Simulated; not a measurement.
**Worked sum: energy of one form of KTiO2F over another**

This concerns the energy of one form of KTiO2F over another. The value is E(A) − E(B), in meV per atom.

A: KTiO2F (Pma2), 20 atoms in the cell; this is a structure built by hand that this text hasn't matched to a measured one; spin state with r2SCAN: run without spin.
```xyz
20
Lattice="3.8028 0.0000 0.0000 0.0000 8.0565 0.0592 -0.0001 0.0592 8.0562" Properties=species:S:1:pos:R:3 pbc="T T T"
K      1.8892     2.1134     2.1215
Ti     3.7400     8.2109     0.2219
O      0.0097     2.0708     8.0765
O      3.8125     8.0686     2.0786
O      1.9373     8.0889     8.0963
K      1.8892     1.9689     5.9752
Ti     3.7401    -0.1303     3.8767
F      0.0220     2.0416     4.0481
F      3.8248     0.0421     6.0471
O      1.9373     8.1080     4.1169
K      1.8892     5.9675     1.9768
Ti     3.7400     3.9276     7.9344
F      0.0221     6.0401     0.0496
F      3.8248     4.0407     2.0485
O      1.9373     4.0501     0.0592
K      1.8893     6.1712     6.1791
Ti    -0.0626     4.2122     4.2204
O      3.8125     6.0695     4.0780
O      0.0097     4.0700     6.0771
O      1.9372     4.0311     4.0386
```

B: KTiO2F (P4/mmm), 5 atoms in the cell; this is a cell whose start was taken from, or built on, an entry of a structure database, and that this text hasn't matched to a measured one; spin state with r2SCAN: run without spin.
```xyz
5
Lattice="3.8420 0.0000 0.0000 0.0000 3.8420 0.0000 0.0000 0.0000 4.1271" Properties=species:S:1:pos:R:3 pbc="T T T"
K      0.0000     0.0000     0.0000
Ti     1.9210     1.9210     2.0635
O      1.9210     0.0000     2.0635
O      0.0000     1.9210     2.0635
F      1.9210     1.9210     0.0000
```

The program with PAW potentials; structures come from r2SCAN relaxations, nuclei static, no net charge. The program runs with its default PAW set. Larger cells are relaxed on a coarser mesh till forces fall under 0.03 eV/Å, which some starts already meet. A dispersion term (D3(BJ), or D4 for r2SCAN) was computed beside these levels and is taken off wherever the name lacks it. The PAW files were made for PBE and serve at the other functionals too. Space groups of crystals are read within 0.01 Å. No phonons were computed, so the higher form may be unstable once its symmetry is let go.

Total energies of the cells in eV, at zero smearing width. They compare only within one column; the weights balance every element.

| cell | atoms | weight | r2SCAN |
|---|---|---|---|
| A: KTiO2F (Pma2) | 20 | +1 | -24006.19950 |
| B: KTiO2F (P4/mmm) | 5 | −4 | -6001.06870 |

r2SCAN: (-24006.19950) − 4 × (-6001.06870) = -1.925 eV; dividing by 20 atoms gives -96 meV/atom.

What follows from the r2SCAN value: Against the thermal energy at 300 K, k_BT = 25.9 meV, the difference of 96.2 meV per atom is 3.7 k_BT. To turn the order at 1000 K, where k_BT = 86.2 meV, the higher one would need 1.1 k_B per atom more entropy.
